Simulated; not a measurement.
## Band gap (eV)

Cell A: HfO2 (P4₂/nmc), 6 atoms in the cell, k-point mesh 10×10×8 on the run's own vectors. Conventional cell: a = b = 3.604 Å, c = 5.264 Å, α = β = γ = 90.00°.

Cell B: HfO2 (Pca2₁), 12 atoms in the cell, k-point mesh 8×8×8 on the run's own vectors. Conventional cell: a = 5.2936 Å, b = 5.0691 Å, c = 5.1011 Å, α = β = γ = 90.00°.

Computed with an electronic-structure code (plane waves, PAW), the program's default PAW set, cutoff 420 eV, 500 eV for r2SCAN. The structures are at rest with PBE; other levels are single points on them. Neutral cells; Fermi-Dirac smearing of at most 0.05 eV in the solids, energies taken to zero width. The lattices are those relaxed with PBE, so at other levels the solids can be strained, which adds to the spread. The structures are the rest points that the relaxations reached, not proven lowest. The runs are scalar-relativistic, without spin-orbit coupling. A dispersion term ran beside these levels; it doesn't touch the electrons. Gaps are highest filled to lowest empty Kohn-Sham level on the run's k-point mesh, states of defects and surfaces included; edges off the mesh make the true gap smaller, and under 0.08 eV counts as none.

```
cell              PBE           r2SCAN
----  ---------------  ---------------
A     4.67 (indirect)  5.20 (indirect)
B     4.37 (indirect)                …
```

Question: Complete the blanks.

Answer: 
- B, r2SCAN: 4.88 (indirect)

The program is an electronic-structure code.
